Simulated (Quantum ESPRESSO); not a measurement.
# Quantum ESPRESSO run on LaN (Fm-3m, 2 atoms in the cell): self-consistent single point

Computed with PBEsol, SSSP 1.1.2 efficiency (PBE) pseudopotentials (plane waves; Quantum ESPRESSO).

This input was run:

```fortran
&control
  calculation = 'scf'
  prefix = 'lan'
  outdir = './work'
  pseudo_dir = './'
  tprnfor = .true.
  tstress = .true.
/
&system
  ibrav = 0
  nat = 2
  ntyp = 2
  ecutwfc = 50
  ecutrho = 400
  occupations = 'smearing'
  smearing = 'methfessel-paxton'
  degauss = 0.0147
  input_dft = 'pbesol'
/
&electrons
  conv_thr = 1.0d-9
/
ATOMIC_SPECIES
La   138.9055  La.GGA-PBE-paw-v1.0.UPF
N     14.0070  N.pbe-n-radius_5.UPF
CELL_PARAMETERS bohr
   0.0000000000     4.9983255996     4.9983255996
   4.9983255996     0.0000000000     4.9983255996
   4.9983255996     4.9983255996     0.0000000000
ATOMIC_POSITIONS crystal
La    0.0000000000    0.0000000000    0.0000000000
N     0.5000000000    0.5000000000    0.5000000000
K_POINTS automatic
11 11 11  0 0 0
```

Log, with long lists cut:

```
     Message from routine setup:
     using ibrav=0 with symmetry is DISCOURAGED, use correct ibrav instead
     G-vector sticks info
     --------------------
     sticks:   dense  smooth     PW     G-vecs:    dense   smooth      PW
     Sum        1381     685    211                33823    11935    2085

     bravais-lattice index     =            0
     lattice parameter (alat)  =       7.0687  a.u.
     unit-cell volume          =     249.7489 (a.u.)^3
     number of atoms/cell      =            2
     number of atomic types    =            2
     number of electrons       =        16.00
     number of Kohn-Sham states=           12
     kinetic-energy cutoff     =      50.0000  Ry
     charge density cutoff     =     400.0000  Ry
     scf convergence threshold =      1.0E-09
     mixing beta               =       0.7000
     number of iterations used =            8  plain     mixing
     Exchange-correlation= PBESOL
                           (   1   4  10   8   0   0   0)

     crystal axes: (cart. coord. in units of alat)
               a(1) = (   0.000000   0.707107   0.707107 )
               a(2) = (   0.707107   0.000000   0.707107 )
               a(3) = (   0.707107   0.707107   0.000000 )

     reciprocal axes: (cart. coord. in units 2 pi/alat)
               b(1) = ( -0.707107  0.707107  0.707107 )
               b(2) = (  0.707107 -0.707107  0.707107 )
               b(3) = (  0.707107  0.707107 -0.707107 )

     ./La.GGA-PBE-paw-v1.0.UPF
     Pseudo is Projector augmented-wave + core cor, Zval = 11.0
     Shape of augmentation charge: BESSEL
     Using radial grid of 1101 points,  8 beta functions with:
     Q(r) pseudized with 0 coefficients

     ./N.pbe-n-radius_5.UPF
     Pseudo is Ultrasoft + core correction, Zval =  5.0
     Using radial grid of 1085 points,  4 beta functions with:
     Q(r) pseudized with 0 coefficients

     atomic species   valence    mass     pseudopotential
     La               11.00   138.90550     La( 1.00)
     N                 5.00    14.00700     N ( 1.00)

     48 Sym. Ops., with inversion, found

   Cartesian axes

     site n.     atom                  positions (alat units)
         1        La     tau(   1) = (   0.0000000   0.0000000   0.0000000  )
         2        N      tau(   2) = (   0.7071068   0.7071068   0.7071068  )

     number of k points=    56  Methfessel-Paxton smearing, width (Ry)=  0.0147
                       cart. coord. in units 2pi/alat
        k(    1) = (   0.0000000   0.0000000   0.0000000), wk =   0.0015026
        k(    2) = (   0.0642824   0.0642824  -0.0642824), wk =   0.0120210
        k(    3) = (   0.1285649   0.1285649  -0.1285649), wk =   0.0120210
   [... 53 lines left out ...]

     Dense  grid:    33823 G-vectors     FFT dimensions: (  45,  45,  45)

     Smooth grid:    11935 G-vectors     FFT dimensions: (  32,  32,  32)

     Initial potential from superposition of free atoms

     starting charge      15.9915, renormalised to      16.0000

     Self-consistent Calculation

     iteration #  1     ecut=    50.00 Ry     beta= 0.70
     Davidson diagonalization with overlap
     ethr =  1.00E-02,  avg # of iterations =  1.5

     total energy              =    -471.63016116 Ry
     estimated scf accuracy    <       0.73342389 Ry

     iteration #  2     ecut=    50.00 Ry     beta= 0.70
     Davidson diagonalization with overlap
     ethr =  4.58E-03,  avg # of iterations =  5.9

     total energy              =    -471.56094901 Ry
     estimated scf accuracy    <       3.23025595 Ry

     iteration #  3     ecut=    50.00 Ry     beta= 0.70
     Davidson diagonalization with overlap
     ethr =  4.58E-03,  avg # of iterations =  5.3

     total energy              =    -472.02610369 Ry
     estimated scf accuracy    <       0.02832683 Ry

   [... 26 blocks of this kind left out ...]

     iteration # 30     ecut=    50.00 Ry     beta= 0.70
     Davidson diagonalization with overlap
     ethr =  7.45E-12,  avg # of iterations =  1.0

     total energy              =    -472.05098858 Ry
     estimated scf accuracy    <          1.5E-09 Ry

     iteration # 31     ecut=    50.00 Ry     beta= 0.70
     Davidson diagonalization with overlap
     ethr =  7.45E-12,  avg # of iterations =  1.1

     End of self-consistent calculation

          k = 0.0000 0.0000 0.0000 (  1459 PWs)   bands (ev):

   -19.4543  -2.4640  -2.4640  -2.4640  -0.1938  11.2756  11.2756  11.2756
    14.4480  14.4480  14.4480  14.8106

          k = 0.0643 0.0643-0.0643 (  1462 PWs)   bands (ev):

   -19.4359  -2.7671  -2.4753  -2.4753   0.0816  10.9563  11.0936  11.0936
    14.1363  14.5611  14.5611  15.2135

   [... 54 blocks of this kind left out ...]

     the Fermi energy is    11.6959 ev

!    total energy              =    -472.05098858 Ry
     estimated scf accuracy    <          9.1E-10 Ry
     smearing contrib. (-TS)   =       0.00014485 Ry
     internal energy E=F+TS    =    -472.05113342 Ry

     The total energy is F=E-TS. E is the sum of the following terms:
     one-electron contribution =       3.31437388 Ry
     hartree contribution      =       9.32915568 Ry
     xc contribution           =     -14.04846837 Ry
     ewald contribution        =     -78.95248763 Ry
     one-center paw contrib.   =    -391.69370697 Ry

     convergence has been achieved in  31 iterations

     Forces acting on atoms (cartesian axes, Ry/au):

     atom    1 type  1   force =    -0.00000000   -0.00000000    0.00000000
     atom    2 type  2   force =     0.00000000   -0.00000000    0.00000000

     Total force =     0.000000     Total SCF correction =     0.000000

          total   stress  (Ry/bohr**3)                   (kbar)     P=      -23.32
  -0.00015849   0.00000000   0.00000000          -23.32        0.00        0.00
   0.00000000  -0.00015849   0.00000000            0.00      -23.32        0.00
   0.00000000   0.00000000  -0.00015849            0.00        0.00      -23.32

   JOB DONE.
```

The run converged in 31 iterations.

The starting cell comes from a database of published, mostly measured structures (it also holds non-ambient and calculated ones), without a prior relaxation at this level.

Cost on one core of a shared machine: roughly 2 min.
